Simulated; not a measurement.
**Ir: stress against strain**

Ir (fcc, Fm-3m, 14.508 Å³/atom at rest) under an equal strain ε in the (001) plane with the normal axis free, as in a coherent film. PBE in a plane-wave DFT program (PAW, default set), 420 eV, 29×29×29 Γ-centred mesh, Fermi-Dirac smearing 0.10 eV; ions are relaxed within the symmetry of each cell. Stress is positive for a compressed cell.

Here s stands for strain and y for stress xx.

```
strain (%)  stress xx (GPa)
----------  ---------------
-1.50                 10.21
-1.00                  6.63
-0.50                  3.23
0.00                   0.00
0.50                  -3.08
1.00                  -5.99
1.50                  -8.75
3.00                      ?
```

Question: Fit y against s with a straight line, and predict the withheld value at s = 3.00.

Answer: Means: s 0, y 0.321. About the means, the sum of products is -44.215 and the sum of squares of s is 7.0000; the slope is their ratio. Least squares gives y = 0.321 - 6.3164·s. Residuals (row less fit): 0.414, -0.007, -0.249, -0.321, -0.243, 0.005, 0.404; standard error 0.334 (degrees of freedom: 5). The slope gives the biaxial elastic modulus of this plane = 632 ± 13 GPa. At the withheld row, y = 0.321 - 6.3164 × 3.0 = -18.628 GPa. The calculation gives -16.13 GPa, 2.498 GPa above the prediction (9.5 % of the range of y in the table). The row lies outside the fitted rows, so this is an extrapolation. From the scatter of the fitted rows alone, a prediction at this place has a standard error of 0.521 GPa, so the miss is 4.8 times that.

One order more, fitted to all 13 runs of the series, follows each within 0.05, so the miss is the next term of a smooth law. In a metal these values are sensitive to mesh and smearing; energies are taken to zero smearing, stresses follow the free energy. Rows are the converged runs of the series near zero and its far end; series whose fitted rows scatter by over a few per cent of the range, as at a crossing or softening among them, aren't shown in this form. Most that stay on the fit to the last digits aren't either.
